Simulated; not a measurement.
Starting geometry of a relaxation of a model of amorphous Ge-Sb-Te (Ge18Sb18Te45), as a machine-learned potential (CHGNet) left it. It is a model cell: composition and starting density were chosen by hand, and all elements were melted together.

```
CELL_PARAMETERS angstrom
     13.79206     0.00000     0.00000
      0.00000    13.79206     0.00000
      0.00000     0.00000    13.79206
ATOMIC_POSITIONS crystal
  Ge 0.02633 0.21400 0.12713
  Ge 0.22910 0.47195 0.01001
  Ge 0.28224 0.64652 0.37126
  Ge 0.30598 0.83670 0.34488
  Ge 0.77785 0.62655 0.33169
  Ge 0.71207 0.80816 0.83565
  Ge 0.22235 0.80171 0.83143
  Ge 0.48401 0.57831 0.06082
  Ge 0.15633 0.72618 0.11693
  Ge 0.20243 0.42438 0.50347
  Ge 0.83524 0.75442 0.58491
  Ge 0.48492 0.00910 0.08456
  Ge 0.47503 0.39374 0.87417
  Ge 0.13856 0.11846 0.34307
  Ge 0.73709 0.08946 0.20973
  Ge 0.01280 0.58573 0.76368
  Ge 0.52145 0.45788 0.32768
  Ge 0.07118 0.96172 0.55368
  Sb 0.08907 0.25009 0.84280
  Sb 0.97250 0.61147 0.11875
  Sb 0.97529 0.95883 0.14172
  Sb 0.18265 0.80822 0.61568
  Sb 0.73829 0.80166 0.09018
  Sb 0.66009 0.33058 0.66906
  Sb 0.69294 0.01540 0.62821
  Sb 0.69080 0.59297 0.85768
  Sb 0.26035 0.01529 0.09767
  Sb 0.41711 0.02372 0.35862
  Sb 0.68440 0.91094 0.28150
  Sb 0.02258 0.22088 0.57265
  Sb 0.36440 0.09280 0.92587
  Sb 0.89049 0.45898 0.51664
  Sb 0.52916 0.62594 0.63843
  Sb 0.44131 0.25861 0.51765
  Sb 0.76863 0.07259 0.01699
  Sb 0.72332 0.38929 0.11880
  Te 0.58538 0.83111 0.68909
  Te 0.13522 0.92309 0.28873
  Te 0.62962 0.36053 0.45656
  Te 0.31524 0.58698 0.16299
  Te 0.20054 0.31626 0.66879
  Te 0.83218 0.43411 0.30023
  Te 0.28969 0.29700 0.91883
  Te 0.57397 0.12374 0.94553
  Te 0.34829 0.37085 0.35839
  Te 0.36956 0.87956 0.52161
  Te 0.96255 0.38431 0.72080
  Te 0.19120 0.58996 0.85240
  Te 0.52765 0.15386 0.68009
  Te 0.74021 0.57037 0.64551
  Te 0.45364 0.42511 0.66540
  Te 0.57575 0.85005 0.97594
  Te 0.88261 0.94658 0.52337
  Te 0.23336 0.20127 0.19111
  Te 0.68261 0.38020 0.87949
  Te 0.08259 0.07320 0.98172
  Te 0.91534 0.12153 0.28396
  Te 0.87494 0.80330 0.26158
  Te 0.29813 0.81909 0.01341
  Te 0.27351 0.11660 0.48664
  Te 0.46814 0.85262 0.23129
  Te 0.61113 0.23512 0.21494
  Te 0.89114 0.57651 0.92389
  Te 0.80169 0.98148 0.82522
  Te 0.99589 0.77787 0.72357
  Te 0.66791 0.61362 0.15436
  Te 0.81709 0.19683 0.61265
  Te 0.61059 0.06038 0.42680
  Te 0.49409 0.38179 0.08010
  Te 0.68179 0.76660 0.44404
  Te 0.04635 0.34702 0.40198
  Te 0.06907 0.06798 0.71648
  Te 0.09749 0.62422 0.29626
  Te 0.48409 0.62054 0.42600
  Te 0.86309 0.25706 0.00857
  Te 0.24652 0.60981 0.56804
  Te 0.05805 0.41922 0.08820
  Te 0.00458 0.79911 0.00757
  Te 0.31885 0.95796 0.76862
  Te 0.97241 0.64219 0.48574
  Te 0.46890 0.60518 0.86157
```

Computed with PBE, scalar-relativistic without spin-orbit coupling, PAW (unnamed code default set, large-core Te) (plane waves to 420 eV). Sampling: the zone centre alone; Fermi-Dirac width 0.05 eV; no spin polarisation. The cell may change its shape at fixed volume.

Cut-offs for bonds: Ge-Ge 2.85 Å, Ge-Sb 3.11 Å, Ge-Te 3.18 Å, Sb-Sb 3.24 Å, Sb-Te 3.32 Å, Te-Te 3.31 Å.

**Question.** What does the relaxation do?

**Answer.** The energy falls by 144 meV/atom in 73 steps, and the largest force component goes from 1.06 to 0.028 eV/Å. The calculation finished and met its thresholds. Stress components of up to 0.4 GPa stay. Mean coordination at one set of cut-offs (metal atoms count anions alone where O, N, F or Cl are present): Ge 4.22 to 3.94, Sb 5.00 to 4.06, Te 3.24 to 3.02.

**Question.** Which 12 atoms move most, and how (Å, apart from the cell's own change and a common shift)?

**Answer.** 
```csv
atom,dx,dy,dz
Ge17,1.78,-1.25,0.34
Te67,1.71,-0.18,-1.36
Te46,1.19,-1.35,-1.06
Te41,0.09,1.07,1.58
Te39,0.74,-1.48,0.74
Ge9,0.96,1.40,-0.09
Sb22,1.02,-0.35,-1.27
Ge7,-1.27,0.87,-0.37
Sb19,-0.54,0.91,1.15
Te79,-0.29,-1.05,-1.09
Te74,0.86,-1.24,-0.25
Te62,-0.97,-0.81,-0.73
```
